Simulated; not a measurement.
```yaml
crystal:
  lattice:
    - [-5.73246, 5.73598, 5.73601]
    - [5.73246, -5.73598, 5.73601]
    - [5.73246, 5.73598, -5.73601]
  atoms:
    - { symbol: Ga, position: [0.99998, 0.24998, 0.75000] }
    - { symbol: Al, position: [0.00000, 0.50000, 0.50000] }
    - { symbol: Ga, position: [0.00002, 0.75002, 0.25000] }
    - { symbol: Al, position: [0.25039, 0.00000, 0.75039] }
    - { symbol: Ga, position: [0.00000, 0.00000, 0.00000] }
    - { symbol: Al, position: [0.25000, 0.25009, 0.50009] }
    - { symbol: Al, position: [0.24961, 0.50000, 0.24961] }
    - { symbol: Ga, position: [0.50002, 0.75002, 0.75000] }
    - { symbol: Al, position: [0.25000, 0.74991, 0.99991] }
    - { symbol: Ga, position: [0.50000, 0.00000, 0.50000] }
    - { symbol: Ga, position: [0.49998, 0.24998, 0.25000] }
    - { symbol: Al, position: [0.74961, 0.50000, 0.74961] }
    - { symbol: Al, position: [0.50000, 0.50000, 0.00000] }
    - { symbol: Al, position: [0.75000, 0.74991, 0.49991] }
    - { symbol: Al, position: [0.75039, 0.00000, 0.25039] }
    - { symbol: Al, position: [0.75000, 0.25009, 0.00009] }
    - { symbol: As, position: [0.25088, 0.50095, 0.00084] }
    - { symbol: As, position: [0.24912, 0.74996, 0.75006] }
    - { symbol: As, position: [0.25011, 0.00092, 0.50102] }
    - { symbol: As, position: [0.50010, 0.25004, 0.99916] }
    - { symbol: As, position: [0.24989, 0.25091, 0.25080] }
    - { symbol: As, position: [0.49990, 0.49905, 0.74994] }
    - { symbol: As, position: [0.49989, 0.74909, 0.49898] }
    - { symbol: As, position: [0.75011, 0.00092, 0.00102] }
    - { symbol: As, position: [0.50011, 0.99908, 0.24920] }
    - { symbol: As, position: [0.74989, 0.25091, 0.75080] }
    - { symbol: As, position: [0.75088, 0.50095, 0.50084] }
    - { symbol: As, position: [0.99989, 0.74909, 0.99898] }
    - { symbol: As, position: [0.74912, 0.74996, 0.25006] }
    - { symbol: As, position: [0.00011, 0.99908, 0.74920] }
    - { symbol: As, position: [0.00010, 0.25004, 0.49916] }
    - { symbol: As, position: [0.99990, 0.49905, 0.24994] }
```

The mixing enthalpy is taken against the end members in the zinc blende type, relaxed in the same cell and mesh.

Method: PBE (plane waves to 420 eV, PAW). No spin–orbit coupling; PBE gaps are too small against experiment. Its k-point mesh 3×3×3, Fermi–Dirac width 0.01 eV.

Q: Give the composition and order of this alloy cell, and its volume, bond lengths, mixing enthalpy and gap.

A: A 32-atom cell of (Al,Ga)As started in the zinc blende structure, site fractions Al 0.625, Ga 0.375, short-range order -0.24 among the nearest mixed sites (0 is random, a negative value favours unlike neighbours), space group C222 at the end, an ordered arrangement that its symmetry holds.
- volume per atom = 23.58 Å³
- Al–As bonds = 2.479 Å on average, from 2.478 to 2.480 (40)
- As–Ga bonds = 2.490 Å on average, from 2.489 to 2.492 (24)
- mixing enthalpy per site of the mixed sublattice = 6 meV
- departure of the mean lattice parameter from Vegard's line = under 0.15 %, inside the noise of the relaxations
- PBE gap over the mesh and listed points off it = 1.00 eV
